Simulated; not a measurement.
**SnTe under a change: isotropic strain +2.50 %**

Base system: SnTe in the rock salt structure (space group Fm-3m, No. 225; a = 6.2891 Å).

Modification: every lattice vector is stretched by 2.50 %; the atoms relax in the strained cell.

Method: PBEsol, PAW, 420 eV (spin-orbit coupling left out). Γ-centred 13×13×13 mesh, Fermi–Dirac width 0.05 eV.

The space group stays Fm-3m (No. 225) and the energy increases by 24 meV/atom. The pressure goes from zero to -3.0 GPa and the separation of the highest filled and lowest empty bands at L narrows from 0.16 to 0.05 eV. In the base the bands curve near L as inverted bands do and may cross away from the lines sampled, so its 0.16 eV is not a true band gap. The separation carries no sign: the two values alone don't tell whether the bands at L swap their order under the strain, closing and reopening on the way.

Final structure:

```xyz
2
Lattice="0.0000 3.2232 3.2232 3.2232 0.0000 3.2232 3.2232 3.2232 0.0000" Properties=species:S:1:pos:R:3 pbc="T T T"
Sn     0.0000     0.0000     0.0000
Te     3.2232     3.2232     3.2232
```

Cost of the whole job for the changed cell (relaxation, final SCF and bands): about 14 core-seconds (a rough figure).

With Te present, leaving out spin-orbit coupling can change the band edges. Stability against distortions was not tested. All final runs are without spin polarisation. The small band separation of SnTe can change with the level of theory.
